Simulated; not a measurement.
Consider a 16-atom cell of (Ga,In)(As,Sb) started in the zinc blende structure, site fractions Ga 0.750, In 0.250, As 0.625, Sb 0.375, short-range order -0.11 among the nearest Ga/In sites and -0.07 among the nearest As/Sb sites (0 is random, a negative value favours unlike neighbours), space group P1 at the end. Its start:

```yaml
crystal:
  lattice:
    - [-0.00086, 6.03692, 6.03761]
    - [6.04044, -0.00259, 6.03935]
    - [6.03790, 6.03612, -0.00005]
  atoms:
    - { symbol: Ga, position: [0.01632, 0.99075, 0.99726] }
    - { symbol: In, position: [0.02066, 0.99123, 0.49292] }
    - { symbol: Ga, position: [0.01392, 0.49767, 0.99533] }
    - { symbol: Ga, position: [0.00230, 0.50218, 0.49684] }
    - { symbol: Ga, position: [0.48272, 0.00137, 0.01035] }
    - { symbol: In, position: [0.48827, 0.98640, 0.51005] }
    - { symbol: Ga, position: [0.48725, 0.51226, 0.99206] }
    - { symbol: Ga, position: [0.48760, 0.51509, 0.50721] }
    - { symbol: As, position: [0.12500, 0.13228, 0.11089] }
    - { symbol: As, position: [0.10981, 0.14023, 0.63587] }
    - { symbol: As, position: [0.12342, 0.62508, 0.12654] }
    - { symbol: As, position: [0.12747, 0.60938, 0.63021] }
    - { symbol: Sb, position: [0.63385, 0.13062, 0.10930] }
    - { symbol: Sb, position: [0.61789, 0.13670, 0.63167] }
    - { symbol: Sb, position: [0.62816, 0.62173, 0.12489] }
    - { symbol: As, position: [0.63535, 0.60702, 0.62861] }
```

The mixing enthalpy is taken against the end members in the zinc blende type, relaxed in the same cell and mesh.

The numbers are results of PBE (plane waves to 420 eV, PAW), not measurements. No spin–orbit coupling; with elements this heavy it can move edges by tenths of an eV. Its k-point mesh 4×4×4, Fermi–Dirac width 0.01 eV.

```csv
end member,weight,volume per atom (Å³),PBE gap (eV)
GaAs,0.469,23.70,0.16
GaSb,0.281,30.08,0.00
InAs,0.156,29.65,0.00
InSb,0.094,36.43,0.00
```

For GaSb, InAs and InSb the zero gap hides an inverted band order: PBE puts the s-like conduction level below the p-like top of the valence band.

Predict the alloy's volume, bond lengths and mixing enthalpy.

The volume per atom is 27.57 Å³. The As–Ga bonds comes out as 2.554 Å on average, from 2.486 to 2.634 (15). The Ga–Sb bonds is 2.655 Å on average, from 2.600 to 2.711 (9), the As–In bonds is 2.657 Å on average, from 2.627 to 2.680 (5) and the In–Sb bonds is 2.768 Å on average, from 2.755 to 2.775 (3). The mixing enthalpy per site of the first mixed sublattice is 96 meV and the departure of the mean lattice parameter from Vegard's line is +0.2 %.
